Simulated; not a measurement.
Starting structure for a constructed model of the (0001) surface of hcp Ti, (√3x√3)R30° surface alloy, In on one Ti site of the top plane (bottom of the slab: a bare face, its two planes held).

```yaml
crystal:
  lattice:
    - [4.40796, 2.54493, 0.00000]
    - [-4.40796, 2.54493, 0.00000]
    - [0.00000, 0.00000, 28.00000]
  atoms:
    - { symbol: Ti, position: [0.33333, 0.00000, 0.29299] }
    - { symbol: Ti, position: [0.66667, 0.66667, 0.29299] }
    - { symbol: Ti, position: [0.00000, 0.33333, 0.29299] }
    - { symbol: Ti, position: [0.33333, 0.33333, 0.37605] }
    - { symbol: Ti, position: [0.66667, 0.00000, 0.37605] }
    - { symbol: Ti, position: [0.00000, 0.66667, 0.37605] }
    - { symbol: Ti, position: [0.33333, 0.00000, 0.45911] }
    - { symbol: Ti, position: [0.66667, 0.66667, 0.45911] }
    - { symbol: Ti, position: [0.00000, 0.33333, 0.45911] }
    - { symbol: Ti, position: [0.33333, 0.33333, 0.54217] }
    - { symbol: Ti, position: [0.66667, 0.00000, 0.54217] }
    - { symbol: Ti, position: [0.00000, 0.66667, 0.54217] }
    - { symbol: Ti, position: [0.33333, 0.00000, 0.62524] }
    - { symbol: Ti, position: [0.66667, 0.66667, 0.62524] }
    - { symbol: Ti, position: [0.00000, 0.33333, 0.62524] }
    - { symbol: In, position: [0.33333, 0.33333, 0.70701] }
    - { symbol: Ti, position: [0.66667, 0.00000, 0.70701] }
    - { symbol: Ti, position: [0.00000, 0.66667, 0.70701] }
```

Calculation: PBE (plane waves to 420 eV, PAW).

Set-up: 18 atoms, 11.6 Å thick at the start; mesh 9x9x1; 0.1 eV smearing; dipole correction on; 6 atoms held, the rest relaxed; symmetry of the start imposed; no spin, no spin-orbit, no U. Held atoms (counted from 1): 1, 2, 3, 4, 5, 6.

Question: Which atoms move most when this structure relaxes, how far, and what energy is gained?

Answer: the energy falls by 0.33 eV. It is one candidate, not shown to be the stable structure of the face. Moves over a fifth of the largest (Å, atoms counted from 1):

| atom | Δx | Δy | Δz |
|---|---|---|---|
| In16 | 0.00 | 0.00 | 0.41 |
| Ti10 | 0.00 | 0.00 | 0.09 |

Path of the relaxation:

```json
[
 {"step": "1", "E − E_final (eV)": "0.332", "largest force component (eV/Å)": "1.610"},
 {"step": "2", "E − E_final (eV)": "0.066", "largest force component (eV/Å)": "0.527"},
 {"step": "3", "E − E_final (eV)": "0.032", "largest force component (eV/Å)": "0.292"},
 {"step": "4", "E − E_final (eV)": "0.003", "largest force component (eV/Å)": "0.075"},
 {"step": "5", "E − E_final (eV)": "0.001", "largest force component (eV/Å)": "0.031"},
 {"step": "6", "E − E_final (eV)": "0.000", "largest force component (eV/Å)": "0.003"}
]
```
